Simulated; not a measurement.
## Au-slab (1×1) on WC-type WC(0001), W-ended-slab (1×1), started at parallel, shifted by (2/3,1/3) (facing atoms over hollows or bridges; layers strained to one cell); the local minimum reached from a spacing of 2.3 Å, and another start can end elsewhere

Calculation: PBE+D3(BJ) (plane waves to 420 eV, PAW). No spin–orbit coupling; with elements this heavy it can move edges by tenths of an eV. Its k-point mesh 18×18×1, Fermi–Dirac width 0.05 eV. A dipole correction is on.

| Quantity | Value |
|---|---|
| gap between facing atomic planes | 2.28 Å |
| step of the vacuum level across the stack (top less bottom) | +0.39 eV |
| in-plane strain of Au-slab against the same thin slab relaxed alone | +1.7 % |
| interaction energy of the frozen layers | -299.0 meV/Å² |
| interaction energy without the D3 term at this geometry | -198.2 meV/Å² |
| work functions of the lower and upper faces | 4.83 and 5.23 eV |

```xyz
11
Lattice="2.8673 0.0000 0.0000 -1.4336 2.4831 0.0000 0.0000 0.0000 35.8710" Properties=species:S:1:pos:R:3 pbc="T T T"
W      0.0000     1.6554     9.0002
C      1.4336     0.8277    10.3691
W      0.0000     1.6554    11.8089
C      1.4336     0.8277    13.2353
W      0.0000     1.6554    14.6564
C      1.4336     0.8277    16.0976
W      0.0000     1.6554    17.4698
Au     1.4336     0.8277    19.7452
Au     0.0000     0.0000    22.1411
Au     0.0000     1.6554    24.5532
Au     1.4336     0.8277    27.0260
```
